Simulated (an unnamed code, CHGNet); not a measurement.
# How the lattice parameter c of HfO2 (P4₂/nmc, No. 137; high-temperature phase) moves with the method

No measured value is used here.

| level (code) | value (Å) |
|---|---|
| CHGNet 0.3.0 (CHGNet) | 5.268 |
| LDA (unnamed code) | 5.102 |
| PBE (unnamed code) | 5.264 |
| PBEsol (unnamed code) | 5.165 |
| PBE-D3(BJ) (unnamed code) | 5.212 |
| PBE-D4 (unnamed code) | 5.223 |
| r²SCAN-D4 (unnamed code) | 5.189 |

Density-functional levels without +SOC have no spin–orbit coupling. CHGNet 0.3.0, LDA, PBE, PBEsol, PBE-D3(BJ), PBE-D4, r²SCAN-D4: the relaxation could not lower the start's symmetry, so the cell can be a saddle point above a distorted one. The unnamed code's density-functional and Hartree–Fock values are scalar-relativistic unless marked +SOC, with PAW data made under PBE.

Machine-learned potentials (CHGNet 0.3.0) are trained on DFT data, which may include these solids.

The unnamed code is a program for electronic structure.
